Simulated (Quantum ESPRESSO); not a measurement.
Output of a Quantum ESPRESSO run (abridged):

```
     Message from routine setup:
     using ibrav=0 with symmetry is DISCOURAGED, use correct ibrav instead
     G-vector sticks info
     --------------------
     sticks:   dense  smooth     PW     G-vecs:    dense   smooth      PW
     Sum         609     489    145                55415    39777    6819

     bravais-lattice index     =            0
     lattice parameter (alat)  =       5.5450  a.u.
     unit-cell volume          =     830.7086 (a.u.)^3
     number of atoms/cell      =            5
     number of atomic types    =            3
     number of electrons       =        49.00
     number of Kohn-Sham states=           30
     kinetic-energy cutoff     =      50.0000  Ry
     charge density cutoff     =     250.0000  Ry
     scf convergence threshold =      1.0E-09
     mixing beta               =       0.7000
     number of iterations used =            8  plain     mixing
     Exchange-correlation= SLA  PW   PSX  PSC
                           (   1   4  10   8   0   0   0)

     crystal axes: (cart. coord. in units of alat)
               a(1) = (   1.000000   0.000000   0.000000 )
               a(2) = (   0.000000   1.000000   0.000000 )
               a(3) = (   0.000000   0.000000   4.872396 )

     reciprocal axes: (cart. coord. in units 2 pi/alat)
               b(1) = (  1.000000  0.000000  0.000000 )
               b(2) = (  0.000000  1.000000  0.000000 )
               b(3) = (  0.000000  0.000000  0.205238 )

     ./na_pbesol_v1.5.uspp.F.UPF
     Pseudo is Ultrasoft, Zval =  9.0
     Using radial grid of  819 points,  5 beta functions with:
     Q(r) pseudized with  8 coefficients,  rinner =    1.250   1.250   1.250
                                                       1.250   1.250

     ./al_pbesol_v1.uspp.F.UPF
     Pseudo is Ultrasoft + core correction, Zval =  3.0
     Using radial grid of  893 points,  3 beta functions with:
     Q(r) pseudized with  8 coefficients,  rinner =    0.900   0.900   0.900
                                                       0.900   0.900

     ./ge_pbesol_v1.4.uspp.F.UPF
     Pseudo is Ultrasoft + core correction, Zval = 14.0
     Using radial grid of  873 points,  6 beta functions with:
     Q(r) pseudized with  8 coefficients,  rinner =    1.400   1.400   1.400
                                                       1.400   1.400

     atomic species   valence    mass     pseudopotential
     Na                9.00    22.98980     Na( 1.00)
     Al                3.00    26.98150     Al( 1.00)
     Ge               14.00    72.63000     Ge( 1.00)

     16 Sym. Ops., with inversion, found

   Cartesian axes

     site n.     atom                  positions (alat units)
         1        Na     tau(   1) = (   0.5000000   0.5000000   2.9743540  )
         2        Na     tau(   2) = (   0.5000000   0.5000000   1.8980418  )
         3        Al     tau(   3) = (   0.5000000   0.5000000   0.0000000  )
         4        Ge     tau(   4) = (   0.5000000   0.5000000   0.8917946  )
         5        Ge     tau(   5) = (   0.5000000   0.5000000   3.9806012  )

     number of k points=    30  Gaussian smearing, width (Ry)=  0.0037
                       cart. coord. in units 2pi/alat
        k(    1) = (   0.0000000   0.0000000   0.0000000), wk =   0.0156250
        k(    2) = (   0.0000000   0.0000000  -0.1026189), wk =   0.0156250
        k(    3) = (   0.0000000   0.1250000   0.0000000), wk =   0.0625000
   [... 27 lines left out ...]

     Dense  grid:    55415 G-vectors     FFT dimensions: (  27,  27, 135)

     Smooth grid:    39777 G-vectors     FFT dimensions: (  25,  25, 125)

     Initial potential from superposition of free atoms

     starting charge      48.9832, renormalised to      49.0000

     Self-consistent Calculation

     iteration #  1     ecut=    50.00 Ry     beta= 0.70
     Davidson diagonalization with overlap
     ethr =  1.00E-02,  avg # of iterations =  4.0

     Threshold (ethr) on eigenvalues was too large:
     Diagonalizing with lowered threshold

     Davidson diagonalization with overlap
     ethr =  5.22E-04,  avg # of iterations =  3.4

     total energy              =    -623.08547590 Ry
     estimated scf accuracy    <       0.22356405 Ry

     iteration #  2     ecut=    50.00 Ry     beta= 0.70
     Davidson diagonalization with overlap
     ethr =  4.56E-04,  avg # of iterations =  8.0

     total energy              =    -621.85577667 Ry
     estimated scf accuracy    <      26.11911760 Ry

     iteration #  3     ecut=    50.00 Ry     beta= 0.70
     Davidson diagonalization with overlap
     ethr =  4.56E-04,  avg # of iterations =  6.3

     total energy              =    -623.24876089 Ry
     estimated scf accuracy    <       0.01348903 Ry

   [... 6 blocks of this kind left out ...]

     iteration # 10     ecut=    50.00 Ry     beta= 0.70
     Davidson diagonalization with overlap
     ethr =  1.65E-11,  avg # of iterations =  3.4

     total energy              =    -623.25255793 Ry
     estimated scf accuracy    <          4.0E-09 Ry

     iteration # 11     ecut=    50.00 Ry     beta= 0.70
     Davidson diagonalization with overlap
     ethr =  8.25E-12,  avg # of iterations =  1.8

     End of self-consistent calculation

          k = 0.0000 0.0000 0.0000 (  4957 PWs)   bands (ev):

   -47.7790 -47.7758 -19.8654 -19.8135 -19.8059 -19.8059 -19.8019 -19.8019
   -19.4108 -19.4108 -19.3332 -19.3326 -19.2927 -19.2927 -19.2813 -19.2813
   -19.2813 -19.2813  -5.4936  -5.1732  -1.6307   1.2888   1.8028   4.3482
     4.8331   8.9129   9.5949  10.7867  10.7867  11.0543

          k = 0.0000 0.0000-0.1026 (  4948 PWs)   bands (ev):

   -47.7790 -47.7758 -19.8654 -19.8135 -19.8059 -19.8059 -19.8020 -19.8020
   -19.4108 -19.4108 -19.3330 -19.3328 -19.2927 -19.2927 -19.2813 -19.2813
   -19.2813 -19.2813  -5.4930  -5.1740  -1.6242   1.0401   2.5045   3.1656
     6.3062   7.1986  10.7867  10.7867  11.6119  12.3126

   [... 28 blocks of this kind left out ...]

     the Fermi energy is     5.1185 ev

!    total energy              =    -623.25255793 Ry
     estimated scf accuracy    <          1.0E-11 Ry
     smearing contrib. (-TS)   =      -0.00031319 Ry
     internal energy E=F+TS    =    -623.25224474 Ry

     The total energy is F=E-TS. E is the sum of the following terms:
     one-electron contribution =    -487.31149861 Ry
     hartree contribution      =     270.43417779 Ry
     xc contribution           =    -147.38752759 Ry
     ewald contribution        =    -258.98739633 Ry

     convergence has been achieved in  11 iterations

     Forces acting on atoms (cartesian axes, Ry/au):

     atom    1 type  1   force =     0.00000000    0.00000000    0.00464741
     atom    2 type  1   force =     0.00000000    0.00000000   -0.00464741
     atom    3 type  2   force =     0.00000000    0.00000000    0.00000000
     atom    4 type  3   force =     0.00000000    0.00000000   -0.00948502
     atom    5 type  3   force =     0.00000000    0.00000000    0.00948502

     Total force =     0.014937     Total SCF correction =     0.000011

          total   stress  (Ry/bohr**3)                   (kbar)     P=      -23.32
  -0.00016766   0.00000000   0.00000000          -24.66        0.00        0.00
   0.00000000  -0.00016766   0.00000000            0.00      -24.66        0.00
   0.00000000   0.00000000  -0.00014030            0.00        0.00      -20.64

   JOB DONE.
```

Problem. Reconstruct the input of this run.

Solution. Other spellings and defaults could give the same log, and not every line can be read from it. The input that was run (DFT, PBEsol, plane waves, GBRV 1.5 ultrasoft (PBESOL) pseudopotentials):

```fortran
&control
   calculation = 'scf'
   outdir = './tmp'
   pseudo_dir = './'
   tprnfor = .true.
   tstress = .true.
/
&system
   ibrav = 0
   nat = 5
   ntyp = 3
   ecutwfc = 50
   ecutrho = 250
   occupations = 'smearing'
   smearing = 'gauss'
   degauss = 0.0036749
/
&electrons
   conv_thr = 1.0d-9
/
ATOMIC_SPECIES
Na    22.9898  na_pbesol_v1.5.uspp.F.UPF
Al    26.9815  al_pbesol_v1.uspp.F.UPF
Ge    72.6300  ge_pbesol_v1.4.uspp.F.UPF
CELL_PARAMETERS angstrom
   2.93429100     0.00000000     0.00000000
   0.00000000     2.93429100     0.00000000
   0.00000000     0.00000000    14.29702700
ATOMIC_POSITIONS crystal
Na    0.50000000    0.50000000    0.61045000
Na    0.50000000    0.50000000    0.38955000
Al    0.50000000    0.50000000    0.00000000
Ge    0.50000000    0.50000000    0.18303000
Ge    0.50000000    0.50000000    0.81697000
K_POINTS automatic
8 8 2  0 0 0
```

The starting cell comes from a database of computed structures (which also holds hypothetical and non-ambient phases and stackings), without a prior relaxation at this level. Its lattice was rescaled by a random factor within 2.5 % of one.
